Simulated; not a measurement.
Sc on the 1x1 (100) surface of rock-salt TiC (cut with top plane C + Ti), one in a 2x1 cell, energies for each (18.8 Å²). The Sc atoms form rows, 3.06 Å apart along the short cell edge, so the energies include Sc–Sc bonding. Energies are against an atom of hcp Sc, without zero-point or thermal terms; each row is named by its start.

Host crystal: rock-salt TiC, a metal or without a clear band gap (PBE).

Computed with PBE (plane waves to 420 eV, PAW).

Set-up: 17 atoms, 6.6 Å thick at the start under the adsorbate (thin: gaps and levels are the slab's own); mesh 5x10x1; 0.1 eV smearing; dipole correction on; 8 atoms held, the rest relaxed; each run with such symmetry as its start has; no spin, no spin-orbit, no U, no dispersion correction.

A negative adsorption energy means that the adsorbate is more stable on the surface than in its reference. Starts that drift may end in the same place. Heights count from the host atoms within 0.3 Å of the top one.

```csv
starting site,E_ads (eV),height (Å),nearest host atom (Å),bonded to,Δ work function (eV),lateral drift (Å)
top C,0.49,2.19,C 2.09,C + 4 Ti,-1.72,0.0
top Ti,1.75,2.03,Ti 2.43,1 Ti (next C at 2.90 Å),-0.96,0.0
hollow C-C-Ti-Ti,0.44,1.90,C 2.38,2 C + 2 Ti,-1.55,0.0
bridge C-Ti (span 2.2 Å),0.44,1.90,C 2.38,2 C + 2 Ti,-1.55,1.1
```
